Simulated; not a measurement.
We consider cubic perovskite TlCdF3, described by B3LYP (VWN-RPA form) (plane waves, PAW).

Run with plane-wave cutoff 460 eV, 6×6×6 k mesh, Fermi–Dirac smearing 0.01 eV, scalar-relativistic PAW data made under PBE.

Cell (measured lattice):

Space group Pm-3m (No. 221); a = 4.4000 Å, b = 4.4000 Å, c = 4.4000 Å, α = 90.00°, β = 90.00°, γ = 90.00°

| atom | site | symmetry | x | y | z |
|---|---|---|---|---|---|
| Tl | 1a | m-3m | 0.0000 | 0.0000 | 0.0000 |
| Cd | 1b | m-3m | 0.5000 | 0.5000 | 0.5000 |
| F | 3c | 4/mm.m | 0.0000 | 0.5000 | 0.5000 |

Question: What does this level give for the band gap, smallest direct gap on the k points sampled and direct gap at Γ?

Answer: 
- band gap: 5.79 eV (on the SCF k mesh)
- smallest direct gap on the k points sampled: 5.95 eV
- direct gap at Γ: 9.06 eV

Note: cell and atoms aren't relaxed at this level (pressure 4.0 GPa).

Spin–orbit coupling is not included; with these elements it can move the gap by several tenths of an eV or more.
